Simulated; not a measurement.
## Re-slab (√7×√7) on MoTe2 (2×2), started at parallel, no shift (MoTe2 trigonal-prismatic (1H); layers strained to one cell); the local minimum reached from a spacing of 2.9 Å, and another start can end elsewhere

Method: PBE+D3(BJ) (plane waves to 420 eV, PAW). Scalar-relativistic, without spin–orbit coupling; the runs are not spin-polarised; with elements this heavy spin–orbit coupling can move edges by tenths of an eV. Its k-point mesh 6×6×1, Fermi–Dirac width 0.05 eV. A dipole correction is on. The cell and the in-plane positions of the upper two Re layers were held fixed.

| Item | Value |
|---|---|
| gap between facing atomic planes | 2.53 Å |
| step of the vacuum level across the stack (top less bottom) | +1.04 eV |
| interaction energy of the frozen layers | -114.6 meV/Å² |
| interaction energy without the D3 term at this geometry | -34.8 meV/Å² |
| work functions of the lower and upper faces | 4.07 and 5.11 eV |
| estimate of the barrier from a rigid shift of the sheet's edges | withheld, since binding this strong or this close can mix the sheet's bands with the metal's |
| work function of the free Re-slab face | 5.10 eV |
| electron barrier by the Schottky–Mott rule, from the layers frozen as in the stack (more than this MoTe2 layer's gap of 1.10 eV, so the rule puts the Fermi level in the valence band) | 1.42 eV |

```xyz
40
Lattice="7.0072 0.0000 0.0000 -3.5036 6.0684 0.0000 0.0000 0.0000 31.1950" Properties=species:S:1:pos:R:3 pbc="T T T"
Te     1.7614     1.0018     9.1683
Te     0.0000     4.0456     9.2132
Te     5.2589     1.0246     9.1683
Te     3.4905     4.0421     9.1683
Mo     0.0196     1.9797    10.9950
Mo    -1.7989     5.0616    10.9950
Mo     3.5036     2.0228    10.9821
Mo     1.7793     5.0955    10.9950
Te     1.7905     0.9959    12.8631
Te     0.0000     4.0456    12.7195
Te     5.2495     1.0526    12.8631
Te     3.4708     4.0199    12.8631
Re     0.5174     1.4315    15.4563
Re     0.0000     4.0456    15.3971
Re     2.9945     0.5703    15.4278
Re     2.5002     3.1900    15.4278
Re     2.0053     5.8007    15.4563
Re     5.0161     2.3081    15.4278
Re    -2.5226     4.9047    15.4563
Re     1.5088     0.2898    17.5914
Re     0.9960     2.8914    17.5919
Re     0.5016     5.4853    17.5919
Re     3.5036     2.0228    17.5773
Re     3.0002     4.6169    17.5914
Re     6.0019     1.1617    17.5914
Re    -1.4976     3.7602    17.5919
Re     0.5005     1.4449    19.9573
Re     0.0000     4.0456    19.9717
Re     3.0031     0.5779    19.9541
Re     2.5026     3.1787    19.9541
Re     2.0021     5.7795    19.9573
Re     5.0052     2.3118    19.9541
Re    -2.5026     4.9125    19.9573
Re     1.5015     0.2890    22.1218
Re     1.0010     2.8897    22.1246
Re     0.5005     5.4905    22.1246
Re     3.5036     2.0228    22.1142
Re     3.0031     4.6236    22.1218
Re     6.0062     1.1559    22.1218
Re    -1.5015     3.7566    22.1246
```
